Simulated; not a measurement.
Starting geometry of a relaxation of a model of amorphous In₁₅Ga₁₅Zn₁₅O₆₀, as a machine-learned potential (CHGNet) left it. It is a model cell: composition and starting density were chosen by hand, and all elements were melted together.

```yaml
crystal:
  lattice:
    - [11.25382, 0.00000, 0.00000]
    - [0.00000, 11.25382, 0.00000]
    - [0.00000, 0.00000, 11.25382]
  atoms:
    - { symbol: In, position: [0.83142, 0.01730, 0.17516] }
    - { symbol: In, position: [0.73205, 0.73415, 0.21516] }
    - { symbol: In, position: [0.94581, 0.24422, 0.01578] }
    - { symbol: In, position: [0.15010, 0.13233, 0.19108] }
    - { symbol: In, position: [0.47425, 0.78640, 0.42568] }
    - { symbol: In, position: [0.45060, 0.34135, 0.74564] }
    - { symbol: In, position: [0.65814, 0.63329, 0.86895] }
    - { symbol: In, position: [0.69566, 0.84413, 0.66050] }
    - { symbol: In, position: [0.35736, 0.49723, 0.50762] }
    - { symbol: In, position: [0.39210, 0.02697, 0.71736] }
    - { symbol: In, position: [0.11611, 0.81360, 0.70340] }
    - { symbol: In, position: [0.90393, 0.81970, 0.96149] }
    - { symbol: In, position: [0.10158, 0.33295, 0.41075] }
    - { symbol: In, position: [0.67616, 0.13181, 0.66480] }
    - { symbol: In, position: [0.17891, 0.48396, 0.80066] }
    - { symbol: Ga, position: [0.91522, 0.97785, 0.52993] }
    - { symbol: Ga, position: [0.17036, 0.09725, 0.56133] }
    - { symbol: Ga, position: [0.39257, 0.15501, 0.00676] }
    - { symbol: Ga, position: [0.17666, 0.64048, 0.35170] }
    - { symbol: Ga, position: [0.45229, 0.72997, 0.01579] }
    - { symbol: Ga, position: [0.92689, 0.71336, 0.47419] }
    - { symbol: Ga, position: [0.73158, 0.36705, 0.84807] }
    - { symbol: Ga, position: [0.36296, 0.07941, 0.38992] }
    - { symbol: Ga, position: [0.63370, 0.23976, 0.10115] }
    - { symbol: Ga, position: [0.95827, 0.27978, 0.69164] }
    - { symbol: Ga, position: [0.81210, 0.47948, 0.38982] }
    - { symbol: Ga, position: [0.37079, 0.71362, 0.72630] }
    - { symbol: Ga, position: [0.37338, 0.31028, 0.24830] }
    - { symbol: Ga, position: [0.58230, 0.30254, 0.43384] }
    - { symbol: Ga, position: [0.89477, 0.55119, 0.99857] }
    - { symbol: Zn, position: [0.04340, 0.80266, 0.22576] }
    - { symbol: Zn, position: [0.53497, 0.52750, 0.24539] }
    - { symbol: Zn, position: [0.90155, 0.55279, 0.69008] }
    - { symbol: Zn, position: [0.63819, 0.53189, 0.58604] }
    - { symbol: Zn, position: [0.17588, 0.65834, 0.02125] }
    - { symbol: Zn, position: [0.29488, 0.85026, 0.21573] }
    - { symbol: Zn, position: [0.12809, 0.45015, 0.13045] }
    - { symbol: Zn, position: [0.17372, 0.16256, 0.85539] }
    - { symbol: Zn, position: [0.19945, 0.92899, 0.97896] }
    - { symbol: Zn, position: [0.41496, 0.44280, 0.00725] }
    - { symbol: Zn, position: [0.68482, 0.00191, 0.40949] }
    - { symbol: Zn, position: [0.64921, 0.94200, 0.92651] }
    - { symbol: Zn, position: [0.54150, 0.97550, 0.16669] }
    - { symbol: Zn, position: [0.83680, 0.21372, 0.34461] }
    - { symbol: Zn, position: [0.91871, 0.02999, 0.82452] }
    - { symbol: O, position: [0.66464, 0.41598, 0.34126] }
    - { symbol: O, position: [0.17226, 0.50716, 0.45071] }
    - { symbol: O, position: [0.05248, 0.90781, 0.86592] }
    - { symbol: O, position: [0.75880, 0.63241, 0.05190] }
    - { symbol: O, position: [0.12452, 0.62429, 0.19388] }
    - { symbol: O, position: [0.58934, 0.97488, 0.76334] }
    - { symbol: O, position: [0.86820, 0.04406, 0.38816] }
    - { symbol: O, position: [0.42079, 0.95133, 0.29626] }
    - { symbol: O, position: [0.32580, 0.01803, 0.53307] }
    - { symbol: O, position: [0.50921, 0.34435, 0.13918] }
    - { symbol: O, position: [0.12894, 0.19562, 0.01393] }
    - { symbol: O, position: [0.80615, 0.50033, 0.55219] }
    - { symbol: O, position: [0.56627, 0.84344, 0.04985] }
    - { symbol: O, position: [0.92379, 0.36052, 0.35791] }
    - { symbol: O, position: [0.82687, 0.01563, 0.67343] }
    - { symbol: O, position: [0.30674, 0.43128, 0.67723] }
    - { symbol: O, position: [0.98989, 0.68995, 0.62976] }
    - { symbol: O, position: [0.31435, 0.73063, 0.34025] }
    - { symbol: O, position: [0.42241, 0.66471, 0.57391] }
    - { symbol: O, position: [0.71873, 0.16866, 0.21922] }
    - { symbol: O, position: [0.06476, 0.76012, 0.39257] }
    - { symbol: O, position: [0.31683, 0.04125, 0.91187] }
    - { symbol: O, position: [0.02102, 0.42710, 0.72710] }
    - { symbol: O, position: [0.33749, 0.16056, 0.16402] }
    - { symbol: O, position: [0.50075, 0.17914, 0.68692] }
    - { symbol: O, position: [0.82204, 0.00238, 0.97589] }
    - { symbol: O, position: [0.39926, 0.45543, 0.33072] }
    - { symbol: O, position: [0.00890, 0.66463, 0.95749] }
    - { symbol: O, position: [0.29617, 0.78440, 0.04056] }
    - { symbol: O, position: [0.38316, 0.29609, 0.91920] }
    - { symbol: O, position: [0.82616, 0.83727, 0.51460] }
    - { symbol: O, position: [0.22990, 0.49335, 0.98359] }
    - { symbol: O, position: [0.55152, 0.10383, 0.03751] }
    - { symbol: O, position: [0.75553, 0.28418, 0.98919] }
    - { symbol: O, position: [0.68281, 0.17797, 0.47941] }
    - { symbol: O, position: [0.52729, 0.40455, 0.56035] }
    - { symbol: O, position: [0.47872, 0.58235, 0.08177] }
    - { symbol: O, position: [0.58594, 0.67957, 0.31666] }
    - { symbol: O, position: [0.58532, 0.44223, 0.83827] }
    - { symbol: O, position: [0.06813, 0.96395, 0.58705] }
    - { symbol: O, position: [0.89295, 0.83331, 0.15220] }
    - { symbol: O, position: [0.03827, 0.22327, 0.55707] }
    - { symbol: O, position: [0.75487, 0.80129, 0.85031] }
    - { symbol: O, position: [0.81871, 0.51216, 0.85034] }
    - { symbol: O, position: [0.19342, 0.14232, 0.38850] }
    - { symbol: O, position: [0.21618, 0.66119, 0.76869] }
    - { symbol: O, position: [0.58235, 0.90829, 0.51643] }
    - { symbol: O, position: [0.30177, 0.86303, 0.72020] }
    - { symbol: O, position: [0.44918, 0.21926, 0.37289] }
    - { symbol: O, position: [0.19349, 0.33455, 0.24173] }
    - { symbol: O, position: [0.47551, 0.69571, 0.85382] }
    - { symbol: O, position: [0.96929, 0.42340, 0.06390] }
    - { symbol: O, position: [0.68682, 0.92024, 0.25251] }
    - { symbol: O, position: [0.84961, 0.63524, 0.34299] }
    - { symbol: O, position: [0.15109, 0.93684, 0.15845] }
    - { symbol: O, position: [0.78744, 0.28050, 0.71799] }
    - { symbol: O, position: [0.23971, 0.15320, 0.70265] }
    - { symbol: O, position: [0.98861, 0.18794, 0.82795] }
    - { symbol: O, position: [0.96124, 0.15289, 0.18247] }
    - { symbol: O, position: [0.66804, 0.66282, 0.68292] }
```

These are PBE, scalar-relativistic without spin-orbit coupling (plane waves to 420 eV, PAW) values and carry that method's errors. Sampling: the zone centre alone; Fermi-Dirac width 0.02 eV; no spin polarisation. The cell may change its shape at fixed volume.

Neighbours within In-In 3.12 Å, In-Ga 2.90 Å, In-Zn 2.90 Å, In-O 2.58 Å, Ga-Ga 2.68 Å, Ga-Zn 2.68 Å, Ga-O 2.26 Å, Zn-Zn 2.68 Å, Zn-O 2.44 Å, O-O 1.58 Å count as bonded. Two cations that share two anions don't count as bonded, nor two that share one unless they lie closer than In-In 3.04 Å, In-Ga 2.82 Å, In-Zn 2.82 Å, Ga-Ga 2.61 Å, Ga-Zn 2.61 Å, Zn-Zn 2.61 Å.

Problem. What does the relaxation do?

Solution. The energy falls by 7 meV/atom in 23 steps, and the largest force component goes from 0.34 to 0.011 eV/Å. The run converged. Stress components of up to 0.2 GPa stay. Mean coordination at one set of cut-offs (metal atoms count anions alone where O, N, F or Cl are present): In 5.27 to 5.13, Ga 4.13 to 4.13, Zn 4.07 to 4.00, O 3.37 to 3.32.

Problem. Which 12 atoms move most, and how (Å, apart from the cell's own change and a common shift)?

Solution. 
```json
[
 {"atom": "O82", "dx": "0.36", "dy": "0.14", "dz": "-0.69"},
 {"atom": "Zn31", "dx": "0.06", "dy": "0.57", "dz": "0.25"},
 {"atom": "O70", "dx": "0.17", "dy": "-0.08", "dz": "0.58"},
 {"atom": "O56", "dx": "0.07", "dy": "0.56", "dz": "0.11"},
 {"atom": "Zn34", "dx": "0.06", "dy": "-0.44", "dz": "0.35"},
 {"atom": "O57", "dx": "0.06", "dy": "-0.40", "dz": "0.23"},
 {"atom": "O96", "dx": "-0.04", "dy": "0.26", "dz": "-0.36"},
 {"atom": "O50", "dx": "0.01", "dy": "-0.44", "dz": "0.00"},
 {"atom": "O58", "dx": "-0.32", "dy": "0.20", "dz": "-0.20"},
 {"atom": "O84", "dx": "0.03", "dy": "-0.09", "dz": "-0.38"},
 {"atom": "O49", "dx": "0.26", "dy": "0.23", "dz": "0.17"},
 {"atom": "Ga20", "dx": "-0.15", "dy": "0.11", "dz": "-0.32"}
]
```
